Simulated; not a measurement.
```
CELL_PARAMETERS angstrom
      2.71021     0.00000     0.00000
     -1.35510     2.34711     0.00000
      0.00000     0.00000     2.62156
ATOMIC_POSITIONS crystal
  V  0.66667 0.33333 0.00000
  N  0.33333 0.66667 0.50000
```

The cell is a database entry relaxed within its symmetry; it need not be the phase found at ambient conditions.

Q: By how much do the lattice constants and the volume change from 300 K to 875 K (quasi-harmonic approximation, PBEsol), and how far does the bulk modulus soften?

A: a by 0.41 %, c by 0.31 %, the volume by 1.12 %; B_T goes from 347 to 328 GPa. No phase change or melting is allowed for: the numbers belong to this structure as given.
